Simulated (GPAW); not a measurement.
GPAW is run on Sb2HF13 (P-1, 16 atoms in the cell), and the run fails. The aim is a self-consistent single point with DFT LDA (Perdew-Wang 92), plane waves, GPAW PAW datasets LDA (gpaw-data 1.0.1).

Cell that was meant: a = 5.5244 Å, b = 6.9502 Å, c = 7.7331 Å, α = 115.99°, β = 94.81°, γ = 94.91°.

Part of the input:

```python
            occupations={'name': 'methfessel-paxton', 'width': 0.2, 'order': 1},
            nbands=-22,
            symmetry={'symmorphic': False, 'tolerance': 0.0005},
            maxiter=3,
            txt='-')

atoms.calc = calc
```

Log, with long lists cut:

```
     iter     time        total  log10-change:
                         energy   eigst   dens
iter:   1 --:--:--   -77.534009
iter:   2 --:--:--   -76.193950   -0.54  -1.12
iter:   3 --:--:--   -75.067316   -1.11  -1.21

Did not converge!

Here are some tips:

1) Make sure the geometry and spin-state is physically sound.
2) Use less aggressive density mixing.
3) Solve the eigenvalue problem more accurately at each scf-step.
4) Use a smoother distribution function for the occupation numbers.
5) Try adding more empty states.
6) Use enough k-points.
7) Don't let your structure optimization algorithm take too large steps.
8) Solve the Poisson equation more accurately.
9) Better initial guess for the wave functions.

See details here:

    https://gpaw.readthedocs.io/documentation/convergence.html
Traceback (most recent call last):
   [... frames left out ...]
gpaw.KohnShamConvergenceError: Did not converge!  See text output for help.
```

### Question
What caused this, and what should be changed?

### Answer
The fault is an iteration limit that is too low. The loop is cut before its threshold is met, so whatever is printed at the end is not self-consistent. To fix it, raise the limit, or leave it to the default. The run ended unconverged after 3 iterations.

An input that runs soundly differs in these lines (not the only fix; some lines may just follow from the change or write a value another way):
```diff
-            maxiter=3,
+            maxiter=150,
```

With that input, the run converged in 23 iterations: free energy E − TS (from the program's reference atoms) -71.1863 eV; Fermi level (on the code's own zero) -4.14 eV; largest force (vector length) 1.056 eV/Å (DFT LDA (Perdew-Wang 92), plane waves, GPAW PAW datasets LDA (gpaw-data 1.0.1)).

On the sound input: the starting cell comes from a database of computed structures (which also holds hypothetical and non-ambient phases and stackings), without a prior relaxation at this level. Forces in this geometry exceed 1 eV/Å. The run gives no clean gap (levels at the Fermi energy touch, overlap or are partly filled at this smearing), which alone does not show that the compound is a metal. The formula has too few electrons for Sb(V), H⁺ and F⁻ ions, so the database cell probably lacks hydrogen atoms, and the partly filled levels come with that. The run is spin-paired: no magnetic state was tried, and with partly filled levels one may lie lower in energy. Without a gap this mesh is coarse (it stands for a supercell whose shortest vector is 17 Å).
